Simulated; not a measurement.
The decay constant κ of evanescent states in the gap governs leakage through a thin film.

Given:

```xyz
6
Lattice="5.6903 0.0000 0.0000 0.0000 12.8232 0.0000 2.8452 0.0000 1.6426" Properties=species:S:1:pos:R:3 pbc="T T T"
Mo     0.0000     3.2058     0.0000
Mo     0.0000     9.6174     0.0000
Se     3.7935     4.8756     0.0000
Se     1.8968     7.9476     0.0000
Se     1.8968    11.2872     0.0000
Se     3.7935     1.5360     0.0000
```

Space group of this cell: P6_3/mmc. The cell was relaxed by PBE-D3(BJ); by r2SCAN its mean pressure is 2.5 GPa.

Transport runs along the normal of the first two printed cell vectors, the (110) plane of the conventional cell.

The gap is the functional's own, uncorrected, and κ follows it; spin-orbit coupling is left out. Mid-gap values are interpolated between the computed energies.

Task: State the band gap and the smallest decay constant κ at mid-gap according to the program with r2SCAN.

Result: Gap 0.94 eV on a 18×4×18 mesh; κ = 0.206 1/Å, at the zone centre.
